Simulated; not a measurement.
```yaml
crystal:
  lattice:
    - [4.37499, 0.00000, 0.00000]
    - [-2.18749, 3.78885, 0.00000]
    - [0.00000, 0.00000, 31.75363]
  atoms:
    - { symbol: Al, position: [0.00000, 0.00000, 0.99698] }
    - { symbol: As, position: [0.00000, 0.00000, 0.07495] }
    - { symbol: In, position: [0.33333, 0.66667, 0.10312] }
    - { symbol: As, position: [0.33333, 0.66667, 0.18735] }
    - { symbol: In, position: [0.66667, 0.33333, 0.21543] }
    - { symbol: As, position: [0.66667, 0.33333, 0.29974] }
    - { symbol: In, position: [0.00000, 0.00000, 0.32787] }
    - { symbol: As, position: [0.00000, 0.00000, 0.41219] }
    - { symbol: In, position: [0.33333, 0.66667, 0.44035] }
    - { symbol: As, position: [0.33333, 0.66667, 0.52467] }
    - { symbol: In, position: [0.66667, 0.33333, 0.55285] }
    - { symbol: As, position: [0.66667, 0.33333, 0.63714] }
    - { symbol: In, position: [0.00000, 0.00000, 0.66535] }
    - { symbol: As, position: [0.00000, 0.00000, 0.74962] }
    - { symbol: In, position: [0.33333, 0.66667, 0.77783] }
    - { symbol: As, position: [0.33333, 0.66667, 0.86207] }
    - { symbol: In, position: [0.66667, 0.33333, 0.89039] }
    - { symbol: As, position: [0.66667, 0.33333, 0.97517] }
```

All values below come from PBE (plane waves to 420 eV, PAW). Scalar-relativistic, without spin–orbit coupling; PBE gaps are too small against experiment. Its k-point mesh 9×9×1, Fermi–Dirac width 0.01 eV.

Q: This cell holds two materials in layers. Name them, and give its gap.

A: A (111) superlattice of 1 double layers of AlAs and 8 of InAs (both in the zinc blende type), in-plane lattice that of InAs; the cell holds Al1As9In8.
The strain of bulk AlAs held on this lattice, in plane and along the normal is +8.01 %, then -3.35 %. The PBE gap of the superlattice over the mesh and listed points off it comes out as under 0.05 eV, a closing that PBE's small gaps can cause.
